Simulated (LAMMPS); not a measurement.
Simulation of a free-standing liquid film of Si, 1800 atoms, at 1690 K.

Computed with classical MD, pair style tersoff/mod/c, file Si.tersoff.modc, run in LAMMPS.

```
Quantity                                                                 Value
--------------------------------------  --------------------------------------
surface tension                                                0.51 ± 0.04 N/m
excess potential energy of the surface                               0.75 J/m²
number density in the middle                                        0.0510 Å⁻³
cost                                    about 17 core-minutes (a rough figure)
```

Potential: file Si.tersoff.modc of the LAMMPS distribution.

Caution: this liquid lies under the melting point of about 1770 K that Si.tersoff.modc gives, so it is undercooled.

The ± values are statistical; the model's systematic error is not in them.

| z (Å) | number density (Å⁻³) |
|---|---|
| -27.04 | 0.0000 |
| -26.03 | 0.0016 |
| -25.03 | 0.0096 |
| -24.03 | 0.0300 |
| -23.03 | 0.0474 |
| -22.03 | 0.0548 |
| -21.03 | 0.0528 |
| -20.03 | 0.0529 |
| -19.03 | 0.0514 |
| -18.02 | 0.0499 |
| -17.02 | 0.0514 |
| -16.02 | 0.0508 |
| -15.02 | 0.0513 |
| -14.02 | 0.0520 |
| -13.02 | 0.0499 |
| -12.02 | 0.0510 |
| -11.01 | 0.0520 |
| -10.01 | 0.0505 |
| -9.010 | 0.0506 |
| -8.010 | 0.0519 |
| -7.010 | 0.0504 |
| -6.010 | 0.0496 |
| -5.010 | 0.0530 |
| -4.010 | 0.0522 |
| -3.000 | 0.0480 |
| -2.000 | 0.0531 |
| -1.000 | 0.0521 |
| 0.000 | 0.0499 |
| 1.000 | 0.0506 |
| 2.000 | 0.0515 |
| 3.000 | 0.0507 |
| 4.010 | 0.0516 |
| 5.010 | 0.0500 |
| 6.010 | 0.0517 |
| 7.010 | 0.0490 |
| 8.010 | 0.0516 |
| 9.010 | 0.0509 |
| 10.01 | 0.0514 |
| 11.01 | 0.0507 |
| 12.02 | 0.0491 |
| 13.02 | 0.0519 |
| 14.02 | 0.0508 |
| 15.02 | 0.0513 |
| 16.02 | 0.0503 |
| 17.02 | 0.0496 |
| 18.02 | 0.0515 |
| 19.03 | 0.0523 |
| 20.03 | 0.0512 |
| 21.03 | 0.0531 |
| 22.03 | 0.0538 |
| 23.03 | 0.0413 |
| 24.03 | 0.0199 |
| 25.03 | 0.0047 |
| 26.03 | 0.0006 |
| 27.04 | 0.0001 |
| 28.04 | 0.0000 |
